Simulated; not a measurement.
A structure of CoSn (1 0 0) on alpha cristobalite (1 0 1) (film strained to the substrate, started from cuts of the bulks and a machine-learned relaxation; slabs Si14O28 and Co8Sn12, which can lie off the formulas) off equilibrium:

```yaml
crystal:
  lattice:
    - [8.73100, 0.00000, -0.03491]
    - [0.00000, 5.08305, 0.01181]
    - [-0.84635, 0.06781, 25.61666]
  atoms:
    - { symbol: Si, position: [0.88804, 0.80974, 0.02083] }
    - { symbol: Si, position: [0.46007, 0.29481, 0.11997] }
    - { symbol: O, position: [0.06169, 0.69426, 0.01145] }
    - { symbol: O, position: [0.48593, 0.28437, 0.05781] }
    - { symbol: O, position: [0.86801, 0.79578, 0.08437] }
    - { symbol: O, position: [0.28050, 0.22813, 0.13106] }
    - { symbol: Si, position: [0.59727, 0.79715, 0.17870] }
    - { symbol: Si, position: [0.13325, 0.22174, 0.16747] }
    - { symbol: Si, position: [0.13738, 0.31545, 0.28817] }
    - { symbol: Si, position: [0.92871, 0.72186, 0.14386] }
    - { symbol: O, position: [0.78037, 0.72713, 0.18015] }
    - { symbol: O, position: [0.49883, 0.58317, 0.14491] }
    - { symbol: O, position: [0.18561, 0.28497, 0.22772] }
    - { symbol: O, position: [0.57017, 0.08359, 0.15189] }
    - { symbol: O, position: [0.05725, 0.92970, 0.16494] }
    - { symbol: O, position: [0.54696, 0.79972, 0.23940] }
    - { symbol: O, position: [0.00444, 0.43046, 0.14541] }
    - { symbol: O, position: [0.95456, 0.26064, 0.29078] }
    - { symbol: Si, position: [0.27681, 0.81348, 0.34345] }
    - { symbol: Si, position: [0.80387, 0.23862, 0.32587] }
    - { symbol: Si, position: [0.81130, 0.30232, 0.44743] }
    - { symbol: Si, position: [0.60401, 0.73912, 0.29961] }
    - { symbol: O, position: [0.45839, 0.76028, 0.33707] }
    - { symbol: O, position: [0.17430, 0.61309, 0.30740] }
    - { symbol: O, position: [0.85526, 0.29818, 0.38638] }
    - { symbol: O, position: [0.23517, 0.11315, 0.32563] }
    - { symbol: O, position: [0.73565, 0.94337, 0.32026] }
    - { symbol: O, position: [0.23666, 0.77587, 0.40452] }
    - { symbol: O, position: [0.67395, 0.44353, 0.30417] }
    - { symbol: O, position: [0.62848, 0.23254, 0.44942] }
    - { symbol: Si, position: [0.94718, 0.80038, 0.50595] }
    - { symbol: Si, position: [0.48615, 0.21544, 0.48845] }
    - { symbol: Si, position: [0.59926, 0.26709, 0.60959] }
    - { symbol: Si, position: [0.28090, 0.71800, 0.46559] }
    - { symbol: O, position: [0.12924, 0.73458, 0.50003] }
    - { symbol: O, position: [0.84273, 0.59238, 0.47152] }
    - { symbol: O, position: [0.55463, 0.27653, 0.54727] }
    - { symbol: O, position: [0.91489, 0.09193, 0.48078] }
    - { symbol: O, position: [0.41177, 0.92325, 0.48718] }
    - { symbol: O, position: [0.90300, 0.79026, 0.56698] }
    - { symbol: O, position: [0.35308, 0.42389, 0.47167] }
    - { symbol: O, position: [0.44826, 0.17176, 0.64060] }
    - { symbol: Co, position: [0.24868, 0.96076, 0.74554] }
    - { symbol: Co, position: [0.72190, 0.96332, 0.74213] }
    - { symbol: Sn, position: [0.47316, 0.83559, 0.68752] }
    - { symbol: Sn, position: [0.83266, 0.95604, 0.63482] }
    - { symbol: Sn, position: [0.49425, 0.98279, 0.80109] }
    - { symbol: Sn, position: [0.98953, 0.97078, 0.78950] }
    - { symbol: Sn, position: [0.19529, 0.46191, 0.73918] }
    - { symbol: Sn, position: [0.76868, 0.46409, 0.73905] }
    - { symbol: Co, position: [0.25594, 0.44951, 0.91722] }
    - { symbol: Co, position: [0.75945, 0.46173, 0.92027] }
    - { symbol: Co, position: [0.24427, 0.71718, 0.82963] }
    - { symbol: Co, position: [0.74787, 0.71993, 0.82986] }
    - { symbol: Co, position: [0.24126, 0.21614, 0.83006] }
    - { symbol: Co, position: [0.75062, 0.22030, 0.83029] }
    - { symbol: Sn, position: [0.50059, 0.47199, 0.86116] }
    - { symbol: Sn, position: [0.99879, 0.47723, 0.86013] }
    - { symbol: Sn, position: [0.50325, 0.41082, 0.98124] }
    - { symbol: Sn, position: [0.02135, 0.33371, 0.97340] }
    - { symbol: Sn, position: [0.29153, 0.95091, 0.91995] }
    - { symbol: Sn, position: [0.72211, 0.96059, 0.92048] }
```

Method: PBE (plane waves to 420 eV, PAW). Scalar-relativistic, without spin–orbit coupling; the runs are not spin-polarised. Its k-point mesh 3×5×1, Fermi–Dirac width 0.05 eV.

### Question
What forces act on the atoms (eV/Å, in the order given), and what is the pressure?

### Answer
```
atom      Fx      Fy      Fz
----  ------  ------  ------
Si1    1.185   0.489   0.374
Si2   -0.099  -0.010   0.109
O3    -0.642  -0.160   0.035
O4     0.184   0.103  -0.347
O5    -0.492   0.112  -0.728
O6     0.019   0.001  -0.081
Si7    0.141  -0.088  -0.035
Si8   -0.044   0.018   0.128
Si9   -0.093  -0.060  -0.104
Si10   0.153  -0.015   0.346
O11    0.002  -0.004  -0.013
O12   -0.028   0.038  -0.061
O13    0.046   0.039   0.042
O14   -0.011   0.044  -0.028
O15   -0.048  -0.029  -0.088
O16   -0.069   0.007   0.033
O17   -0.076   0.016  -0.112
O18   -0.040   0.001  -0.006
Si19  -0.041  -0.028  -0.050
Si20   0.072   0.056   0.023
Si21  -0.169  -0.086  -0.068
Si22   0.059   0.037  -0.090
O23    0.040  -0.012   0.011
O24    0.007   0.078   0.025
O25    0.055   0.012   0.025
O26    0.055  -0.052   0.055
O27   -0.016  -0.092  -0.004
O28   -0.065   0.042  -0.047
O29   -0.105   0.053  -0.035
O30   -0.043  -0.017   0.025
Si31  -0.047   0.060  -0.144
Si32  -0.088   0.065  -0.223
Si33  -1.098   0.570  -0.405
Si34   0.163  -0.028  -0.119
O35   -0.041   0.011   0.097
O36    0.046   0.079   0.100
O37    0.169   0.178   0.209
O38    0.047  -0.016   0.107
O39    0.033  -0.001   0.096
O40    0.056  -0.043   0.059
O41   -0.069   0.043   0.011
O42    0.438   0.223  -0.333
Co43  -0.339  -0.205  -0.094
Co44   0.619  -0.228  -0.194
Sn45  -0.160   0.128  -0.307
Sn46   0.448  -0.422   0.434
Sn47  -0.027  -0.052  -0.108
Sn48  -0.021  -0.026   0.373
Sn49   0.336  -0.106  -0.051
Sn50  -0.290  -0.122   0.145
Co51   0.412  -0.320   0.148
Co52  -0.394   0.000   0.353
Co53   0.013  -0.103   0.217
Co54   0.000  -0.112   0.132
Co55   0.144  -0.003  -0.135
Co56  -0.036   0.003  -0.107
Sn57   0.033   0.135  -0.447
Sn58   0.017   0.060  -0.031
Sn59  -0.115  -0.101   0.543
Sn60   0.059  -0.226   0.394
Sn61  -0.162  -0.043  -0.047
Sn62  -0.084   0.112  -0.008
```

Pressure: -0.52 GPa.
